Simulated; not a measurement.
PtS2 on PtS2 (PtS2 octahedral (1T); facing atoms over hollows or bridges), space group P-3m1.

The geometry comes from a PBE+D3(BJ) relaxation.

```xyz
6
Lattice="3.5413 0.0000 0.0000 -1.7707 3.0669 0.0000 0.0000 0.0000 26.0200" Properties=species:S:1:pos:R:3 pbc="T T T"
S      1.7707     1.0223     9.0864
Pt     0.0000     0.0000    10.3302
S      0.0000     2.0446    11.5656
S      0.0000     0.0000    14.4544
Pt     0.0000     2.0446    15.6898
S      1.7707     1.0223    16.9336
```

Level of theory: PBE+D3(BJ) with spin-orbit coupling (plane waves to 420 eV, PAW). PBE gaps are too small against experiment. Its k-point mesh 9×9×1, Fermi–Dirac width 0.01 eV. A dipole correction is on.

### Question
List the levels next to the gap at Γ of this cell's own (folded) zone, from the top of the valence band (the table ends after a fixed count of bands, which can cut a degenerate set).

### Answer
```json
[
 {"band": "v8", "E − E_v (eV)": "-0.811"},
 {"band": "v7", "E − E_v (eV)": "-0.811"},
 {"band": "v6", "E − E_v (eV)": "-0.668"},
 {"band": "v5", "E − E_v (eV)": "-0.668"},
 {"band": "v4", "E − E_v (eV)": "-0.569"},
 {"band": "v3", "E − E_v (eV)": "-0.569"},
 {"band": "v2", "E − E_v (eV)": "-0.369"},
 {"band": "v1", "E − E_v (eV)": "-0.369"},
 {"band": "c1", "E − E_v (eV)": "2.628"},
 {"band": "c2", "E − E_v (eV)": "2.628"},
 {"band": "c3", "E − E_v (eV)": "2.710"},
 {"band": "c4", "E − E_v (eV)": "2.710"},
 {"band": "c5", "E − E_v (eV)": "2.874"},
 {"band": "c6", "E − E_v (eV)": "2.874"},
 {"band": "c7", "E − E_v (eV)": "2.975"},
 {"band": "c8", "E − E_v (eV)": "2.975"}
]
```
